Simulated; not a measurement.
Start from BaTe in the rock salt structure (space group Fm-3m, No. 225; a = 7.064 Å). Axes: x, y, z lie along the cube axes.

Level of theory: PBE, without spin-orbit coupling.

For the base:

| Quantity | Result |
|---|---|
| Volume per atom | 44.07 Å³ |
| Valence-band top at Γ | 0.00, 0.00, 0.00 eV |

Modification: compressive biaxial strain of 0.83 % in the plane normal to [111], as in epitaxy on a mismatched substrate; the out-of-plane cell vector and the atoms relax.

Problem. What happens to the volume per atom and valence-band top at Γ?

Solution. The volume per atom shrinks by 0.38 Å³, from 44.07 Å³ to 43.69 Å³; the valence-band top at Γ (three highest levels, from the VBM) goes from 0.00, 0.00, 0.00 eV to 0.00, 0.00, -0.05 eV.

Spin-orbit coupling, missing from the scalar runs, can matter with Te. The levels and masses belong to the bands next to the band gap. Stability against distortions was not tested.
